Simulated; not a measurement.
HfSeS (P3m1, No. 156, 3 atoms in the cell; start mp-1224282), treated with dielectric-dependent PBEsol hybrid (plane waves, PAW).

Input file:

Input:
```yaml
crystal:
  lattice:
    - [3.6611271106, 0.0, 0.0]
    - [-1.8305635553, 3.1706290843, 0.0]
    - [0.0, 0.0, 5.9345668577]
  atoms:
    - { symbol: Hf, position: [0.0, 0.0, 0.9871599887] }
    - { symbol: Se, position: [0.3333333333, 0.6666666667, 0.2625192674] }
    - { symbol: S, position: [0.6666666667, 0.3333333333, 0.7503107438] }
  host: atoms
basis:
  ecutwfc: 460
  ecutrho_ratio: 4
  xc_grid: 2
kpoints:
  mp_grid: { grid: [9, 9, 4] }
  band_path: { path: [[0, 0, 0], [0.0, 0.5, 0.5]], npoints: 1 }
hamiltonian:
  xc:
    exchange: pbesol
    correlation: pbesol
    exx: { coeff: inverse_dielectric }
  dispersion: none
  pseudopotentials: { kind: paw }
scf:
  occupations: { method: fermi_dirac, width: 0.01 }
  convergence: { dr2_threshold: 0.0000000003 }
output:
  forces: true
  stress: true
  eigenvalues: true
  write_bands: true
```

From the output:

```
WARN output.stress: scf.exx.energy_threshold = 1e-6 eV is looser than the 3e-8 eV advised for a stress under a hybrid functional (1e-8 eV for each atom of the …
Crystal: 3 atoms, lattice volume = 68.889 Å³
Basis set: ecut = 460 eV, 1545 PW (Γ), exchange–correlation on 54×54×90 points (8 copies of the dense FFT grid, shifted against one another)
Bands: 29, of which v1, the nominal top of the filled ones, is band 24 counted from 1 (23 counted from 0)
Symmetry: 6 space group operations
Space group: P3m1 (ITA 156), of the structure as read, at distance tolerance 4.1e-5 Å
k-points: 43 of 324 (time reversal used)
SCF iter   1: F=—  HF=-21911.486879 eV  |F-HF|=—  |Δ(HF+E_count)|=         —  Δρ=4.79e-3  dr2=3.25e-2
SCF iter   2: F=—  HF=-21911.486967 eV  |F-HF|=—  |Δ(HF+E_count)|=   8.82e-5  Δρ=3.46e-3  dr2=3.00e-2
  ...
Crystal: 3 atoms, lattice volume = 68.889 Å³
Initial density: handed on by an earlier stage of this run
Functional: x = 0.9127658320502771 pbesol(κ = 0.804, μ = 0.12345679012345678) + 0.08723416794972298 exact, c = pbesol(β = 0.046)
Crystal: 3 atoms, lattice volume = 68.889 Å³
SCF iter   3: F=—  HF=-21929.794198 eV  |F-HF|=—  |Δ(HF+E_count)|=   1.64e-8  Δρ=2.24e-6  dr2=2.61e-9
SCF iter   4: F=-21929.794198 eV  HF=-21929.794198 eV  |F-HF|=7.28e-12  |Δ(HF+E_count)|=  2.04e-10  Δρ=7.87e-7  dr2=2.06e-10
SCF 3 converged in 4 iterations: F = -21929.794198 eV  dr2 = 2.06e-10
Free energy (F): -21929.794198 eV
Internal energy: -21929.794198 eV  (E = F + TS)
E sigma→0 (E₀):  -21929.794198 eV
Fermi energy:    10.702974 eV
--- Stress (GPa, compression-positive) ---
       -0.999271       0.000000       0.000000
        0.000000      -0.999271      -0.000000
        0.000000      -0.000000      -0.870936
  P = ⅓ Tr σ = -0.9565 GPa (-9.565 kbar)
```

The PAW data were made under PBE.

Note: cell and atoms aren't relaxed at this level (pressure -1.0 GPa). Note: the cell has widely spaced layers and the level no dispersion term, so their spacing and the moduli can rest on weak binding.

A start named mp-… is a Materials Project structure, which need not be a measured phase.

The program is a quantum-chemistry and plane-wave code.
